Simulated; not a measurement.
Consider LiBr in the rock salt structure (space group Fm-3m, No. 225; a = 5.511 Å). Axes: x, y, z lie along the cube axes.

Level of theory: PBE, without spin-orbit coupling.

For the base:

```
Item        Result
--------  --------
Band gap   4.91 eV
Pressure  0.00 GPa
```

The change: uniaxial strain ε_yy = +0.38 %, all other strain components held at zero; the atoms relax in the strained cell.

### Question
Estimate the effect on the hole mass.

### Answer
The hole mass comes out as 0.50 mₑ along y, 1.5 mₑ across (at Γ).

### Question
What happens to the band gap?

### Answer
The band gap drops by 0.02 eV to 4.89 eV.

### Question
What happens to the valence-band top at Γ?

### Answer
The valence-band top at Γ (three highest levels, from the VBM) is 0.00, -0.01, -0.01 eV.

### Question
How does this affect the pressure?

### Answer
The pressure (mean of the normal stresses, compression positive) goes from zero to -0.10 GPa.

Masses are band curvatures over ±0.01 Å⁻¹ around the edge. Whether these cells are dynamically stable was not tested.
